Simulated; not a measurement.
**Short convergence ladders for MgZrF₆ (Fm-3m, 8 atoms in the cell)**

```xyz
8
Lattice="0.0000 4.0080 4.0080 4.0080 0.0000 4.0080 4.0080 4.0080 0.0000" Properties=species:S:1:pos:R:3 pbc="T T T"
Mg     4.0080     4.0080     4.0080
Zr     0.0000     0.0000     0.0000
F      2.0231     4.0080     4.0080
F      5.9929     4.0080     4.0080
F      4.0080     2.0231     4.0080
F      4.0080     5.9929     4.0080
F      4.0080     4.0080     2.0231
F      4.0080     4.0080     5.9929
```

Base method: LDA (PW92), default PAW files made with PBE (plane waves).

Base settings: basis.ecutwfc = 420 eV; kpoints.mp_grid.grid = 6 6 6; hamiltonian.xc = lda; hamiltonian.pseudopotentials = {kind: paw} (the program's default PAW files); scf.occupations.method = fixed.

The count of work is k-points × plane waves × bands × iterations; it is no time. Core times come from one kind of shared machine, to one figure; runs under 30 s give none.

**Zone-centre phonons against the cutoff**

In this ladder: phonons.method = dfpt; phonons.dielectric = true; phonons.rigid_motions = translations.

The mesh stays at the base's, so the ladder's end is converged at best in this setting alone.

Frequencies are those of the unrelaxed cell, without the LO-TO term of polar crystals.

Only quantities that move along the ladder and can be compared are tabulated.

ε∞ and Born charges come from denser meshes that the program picks itself.

| basis.ecutwfc | highest zone-centre frequency (cm⁻¹) | lowest optical frequency (cm⁻¹) | largest Born charge (mean of the diagonal) (e) | core time / last (rough) |
|---|---|---|---|---|
| 210 eV | 769.7 | 83.5 | 4.420 | 0.3 |
| 295 eV | 578.9 | 85.0 | 4.372 | 0.4 |
| 420 eV | 616.0 | 81.4 | 4.364 | 0.7 |
| 505 eV | 615.5 | 81.3 | 4.364 | 1 |

Coarsest basis.ecutwfc that holds the highest zone-centre frequency within 2 cm⁻¹ of the last step, with all finer ones: 420 eV; the step before is off by 37 cm⁻¹.

Coarsest basis.ecutwfc that holds the largest Born charge (mean of the diagonal) within 0.02 e of the last step, with all finer ones: 295 eV, at about 0.4 of the last step's time; the step before is off by 0.055 e.

Coarsest basis.ecutwfc that holds the lowest optical frequency within 2 cm⁻¹ of the last step, with all finer ones: 420 eV; the step before is off by 3.7 cm⁻¹.

**The force threshold of a relaxation**

On MgZrF6 (I4mm, 8 atoms in the cell): one atom moved by 0.15 angstrom.

In this ladder: relax = atoms.

The mesh stays at the base's, so the ladder's end is converged at best in this setting alone.

Only quantities that move along the ladder and can be compared are tabulated.

| relax.f_tol | largest force left (eV/Å) | relaxation steps | core time / last (rough) |
|---|---|---|---|
| 0.2 eV/Å | 0.0152 | 4 | 0.6 |
| 0.05 eV/Å | 0.0157 | 4 | 0.6 |
| 0.02 eV/Å | 0.0158 | 4 | 0.6 |
| 0.001 eV/Å | 0.0009 | 6 | 1 |

The three looser thresholds all stop after 4 steps, with nearly the same force left, already below each of them. Only 0.001 eV/Å asks for more steps (6). The force left is set by the threshold and is no property that converges along the ladder.

**The size of the supercell around a displaced atom**

On MgZrF₆ (Fm-3m, 8 atoms in the cell), and larger cells.

In this ladder: scf.occupations.method = fermi_dirac; scf.occupations.width = 0.05 eV.

Steps: 1 x 1 x 1 supercell, one F atom moved by 0.02 angstrom along z; 2 x 1 x 1 supercell, one F atom moved by 0.02 angstrom along z; and so on, with the mesh thinned in proportion.

Only quantities that move along the ladder and can be compared are tabulated.

| atoms | largest change of a force by the displacement (eV/Å) | count of work / last | core time / last (rough) |
|---|---|---|---|
| 8 | 0.0429 | 0.096 | 0.04 |
| 16 | 0.0446 | 0.31 | 0.1 |
| 64 | 0.0456 | 1.0 | 1 |

Smallest size that holds the largest change of a force by the displacement within 0.002 eV/Å: not settled: the last two steps still differ by 0.0010 eV/Å, about half the tolerance, so the ladder does not show it.

On the base run: the starting cell comes from a database of computed structures (which also holds hypothetical and non-ambient phases and stackings), without a prior relaxation at this level. Its lattice was rescaled by up to half a per cent. In the base run, with a pressure of about -5 GPa the cell is away from its equilibrium volume at this level.

Keys are those of the program.
